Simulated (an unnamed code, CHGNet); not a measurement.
For KYO₂ (R-3m, No. 166, 4 atoms in the cell; start mp-8409), the machine-learned potential CHGNet 0.3.0 (trained on PBE and PBE+U data) gives:

| Property | Result |
|---|---|
| lattice parameter a | 3.498 Å |
| lattice parameter c | 18.700 Å |

What does PBEsol (unnamed code, PAW) give for the same quantities?


- lattice constant a: 3.437 Å (drops by 1.7 %)
- lattice parameter c: 18.443 Å (shrinks by 1.4 %)

Changes are worked out from the printed values.

Unless a cell is named, each level is at its own relaxed cell (CHGNet 0.3.0 16.52, PBEsol 15.72 Å³/atom).

Caveats: the relaxation could not lower the start's symmetry, so the cell can be a saddle point above a distorted one (CHGNet 0.3.0, PBEsol). The unnamed code's density-functional and Hartree–Fock values are scalar-relativistic unless marked +SOC, with PAW data made under PBE.

A start named mp-… is a Materials Project structure, which need not be a measured phase.
